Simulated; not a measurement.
Start from ZrC in the rock salt structure (space group Fm-3m, No. 225; a = 4.709 Å; relaxed with 0.1 eV smearing). Axes: x, y, z lie along the cube axes.

Computed with PBE (plane waves to 420 eV, PAW, no SOC).

Before the change:

- Volume per atom = 13.05 Å³

Modification: biaxial strain +1.67 %, plane normal [111], relaxed out of plane (Cartesian); in-plane vectors clamped, the third vector and the atoms free.

### Question
What does the calculation give for the energy relative to the base after the change?

### Answer
The energy increases by 11 meV/atom.

### Question
Estimate the effect on the in-plane stress.

### Answer
The mean in-plane stress (compression positive) comes out as -7.5 GPa.

### Question
Predict the new volume per atom.

### Answer
The volume per atom goes up by 0.31 Å³ to 13.36 Å³.

Whether these cells are dynamically stable was not tested. The final runs are not spin-polarised.

The program is a quantum-chemistry and plane-wave code.
